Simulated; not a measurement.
The starting structures come from a database of crystals and need not be the phases stable at ambient conditions.

 Where the default PAW files enter, the runs use the earlier of the program's two default sets.

By LDA and PBEsol, the system below comes out a metal.

Here is the system:

```xyz
2
Lattice="2.7310 0.0000 0.0000 0.0000 4.4285 0.0000 1.3655 0.0000 2.3651" Properties=species:S:1:pos:R:3 pbc="T T T"
Rh     2.7310     1.1071     1.5767
Rh     1.3655     3.3214     0.7884
```

Space group of this cell: P6_3/mmc, hcp (Mg type). The cell is taken as given; by PBEsol its mean pressure is -13.7 GPa.

The current runs along the normal of the first two printed vectors, the (100) plane. All runs by the program, plane waves and PAW, without spin-orbit coupling; the base is PBEsol.

```csv
run,mean pressure (GPa),"G/A, both spins (10¹⁵ S/m²)"
base,-13.7,1.64
all lengths scaled by 0.98,2.1,1.70
all lengths scaled by 1.02,-24.7,1.58
lda in place of pbesol,-19.4,1.64
"lengths across the current scaled by 0.98, ions clamped",-3.6,[?]
"lengths across the current scaled by 1.02, ions clamped",-21.4,[?]
"lengths along the current scaled by 0.97, ions clamped",-6.2,[?]
"lengths along the current scaled by 1.03, ions clamped",-19.4,1.60
```

Question: What belongs in the gaps?

Answer: 
- lengths across the current scaled by 0.98, ions clamped, G/A, both spins (10¹⁵ S/m²): 1.68
- lengths across the current scaled by 1.02, ions clamped, G/A, both spins (10¹⁵ S/m²): 1.61
- lengths along the current scaled by 0.97, ions clamped, G/A, both spins (10¹⁵ S/m²): 1.71
